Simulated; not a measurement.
Consider the surface energy of the W(100) slab, the mean of its two faces. Reaction: 13 W (bcc) → cell A.

Cell A: a slab of W (bcc, Im-3m) cut along (100), 13 atoms, square cell of 3.18 Å (10.1 Å²), symmetry P4/mmm, 18.8 Å thick under 16 Å of vacuum, in-plane vectors held at the crystal's; planes from bottom to top: W × 13; the unreconstructed 1×1 surface, as this cell can't hold the c(2×2) reconstruction that clean W(100) takes on at low temperature; spin state with PBE: run without spin, k-point mesh 15×15×1.
```
CELL_PARAMETERS angstrom
      3.18370     0.00000     0.00000
      0.00000     3.18370     0.00000
      0.00000     0.00000    35.10222
ATOMIC_POSITIONS crystal
  W  0.00000 0.00000 0.23251
  W  0.50000 0.50000 0.27254
  W  0.00000 0.00000 0.31914
  W  0.50000 0.50000 0.36388
  W  0.00000 0.00000 0.40939
  W  0.50000 0.50000 0.45454
  W  0.00000 0.00000 0.50000
  W  0.50000 0.50000 0.54546
  W  0.00000 0.00000 0.59061
  W  0.50000 0.50000 0.63612
  W  0.00000 0.00000 0.68086
  W  0.50000 0.50000 0.72746
  W  0.00000 0.00000 0.76749
```

Reference: W (bcc, Im-3m), 1 atom in the cell, a perfect crystal on lattice vectors that match the other cells'; spin state with PBE: run without spin, k-point mesh 15×15×29 on the run's own vectors.

All numbers come from an electronic-structure code, plane waves with PAW, the program's default PAW set, cutoff 420 eV, 500 eV for r2SCAN. The structures are at rest with PBE, within the held lattices; other levels are single points on them. Neutral cells; Fermi-Dirac smearing of at most 0.10 eV in the solids, energies taken to zero width. The lattices are those relaxed with PBE, so at other levels the solids can be strained, which adds to the spread. A dispersion term (D3(BJ), or D4 for r2SCAN) was computed beside these levels and is taken off wherever the name lacks it. Nuclei at rest; no vibrational terms. The structures are the rest points that the relaxations reached, not proven lowest. The runs are scalar-relativistic, without spin-orbit coupling. No correction for cell size.

### Question
What is the computed value (PBE)?

### Answer
4.00 J/m², for 13 W (bcc) → cell A.

### Question
How does the value move with the functional?

### Answer
```csv
Functional,value (J/m²),less PBE
r2SCAN,4.38,0.38
```

The levels span 0.38 J/m², from PBE (4.00) to r2SCAN (4.38).
